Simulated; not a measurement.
ZnGeP2: response to strain

Base system: ZnGeP2 in the chalcopyrite structure (space group I-42d, No. 122; a = 5.3740 Å, c = 10.6255 Å). Axes: x, y, z lie along a, b, c of the conventional cell.

Strains are applied to the cell and any free atomic positions relax.

All numbers come from an electronic-structure code, LDA, PAW, cutoff 420 eV, spin-orbit coupling left out.

Notes on the quantities. energy relative to the base: free energy F.

| change | energy relative to the base | electron mass | shortest interatomic distance |
|---|---|---|---|
| base | 0 meV/atom | – | 2.317 Å |
| uniaxial strain ε_zz = +0.75 % | +0.5 meV/atom | 0.94 mₑ along x, 0.26 mₑ across (off the special points) | 2.323 Å |
| uniaxial strain ε_zz = +1.50 % | +1.9 meV/atom | 0.92 mₑ along x, 0.26 mₑ across (off the special points) | 2.328 Å |
| uniaxial strain ε_zz = +2.25 % | +4.1 meV/atom | 0.91 mₑ along x, 0.26 mₑ across (off the special points) | 2.334 Å |
| uniaxial strain ε_zz = +3.00 % | ___ | 0.91 mₑ along x, 0.26 mₑ across (off the special points) | ___ |

Question: What belongs in the blanks?

Answer: 
- uniaxial strain ε_zz = +3.00 %, energy relative to the base: +7.3 meV/atom
- uniaxial strain ε_zz = +3.00 %, shortest interatomic distance: 2.340 Å

The levels and masses belong to the bands next to the band gap. Masses are band curvatures over ±0.01 Å⁻¹ around the edge. Whether these cells are dynamically stable was not tested.
